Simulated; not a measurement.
BaS: pressure 10 GPa

Start from BaS in the rock salt structure (space group Fm-3m, No. 225; a = 6.429 Å).

The change: cell and atoms relaxed at a pressure of 10 GPa.

Method: PBE, PAW, 420 eV (no spin-orbit coupling). k-mesh 9×9×9 (Γ-centred); smearing 0.05 eV (Fermi–Dirac).

- Density = 5.00 g/cm³ (base 4.23 g/cm³)
- Lattice parameter a = 6.083 Å (base 6.429 Å)
- Enthalpy H = E + PV relative to the base's energy = +1.89 eV/atom
- Band gap = 1.91 eV (base 2.23 eV)
- Gap character = direct at X (base indirect, Γ → X)
- Width of the top valence band = 1.32 eV (base 0.98 eV)
- Electron mass = 1.3 mₑ along k, 0.30 mₑ across (at X) (base 1.3 mₑ along k, 0.34 mₑ across (at X))
- Hole mass (degenerate bands, across k, along [100]) = 0.27, 0.96 mₑ (at the X point on the [010] axis); along k 3.8 mₑ for both

Final structure:

```
CELL_PARAMETERS angstrom
      0.00000     3.04150     3.04150
      3.04150     0.00000     3.04150
      3.04150     3.04150     0.00000
ATOMIC_POSITIONS crystal
  Ba 0.00000 0.00000 0.00000
  S  0.50000 0.50000 0.50000
```

Load acts through the strain it causes; cell and atoms are relaxed under it. Effective masses come from finite differences of ±0.01 Å⁻¹. Along k means along the line from Γ to the band edge. No phonon test of stability was made. No other phases were tried under pressure.
